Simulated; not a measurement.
Band offsets of InP less GaAs at a (001) junction, both in the zinc blende type on the lattice of GaAs strained by +2 %, plain interfaces, from a 6/6 superlattice relaxed at PBE. Every level ran on that geometry; hybrids on coarser meshes.

Methods: PBE (plane waves to 420 eV, PAW); r2SCAN (plane waves to 500 eV, PAW); HSE06 (plane waves to 420 eV, PAW); HSE06 with spin-orbit coupling (plane waves to 420 eV, PAW). Geometries and values that name no level are of the first. Values not marked SOC have no spin–orbit coupling; PBE gaps are too small against experiment. Its k-point mesh 8×8×1, Fermi–Dirac width 0.01 eV. HSE06 ran on meshes of its own (5×5×4, 4×4×1, 4×4×3); its edges and gaps are taken over the mesh and over extra points off it, mostly where PBE has its edges.

```csv
level,valence offset (eV),conduction offset (eV),alignment
r2SCAN,-0.31,+0.28,type I
HSE06,[?],[?],type I
HSE06+SOC,[?],[?],[?]
```

Complete the blanks.


- HSE06, valence offset (eV): -0.37
- HSE06, conduction offset (eV): +0.20
- HSE06+SOC, valence offset (eV): -0.40
- HSE06+SOC, conduction offset (eV): +0.20
- HSE06+SOC, alignment: type I

Why is there no PBE row?

PBE closes the gap, or all but closes it, in a layer or in the superlattice, so band counts don't tell its edges and its line-up can't be trusted.
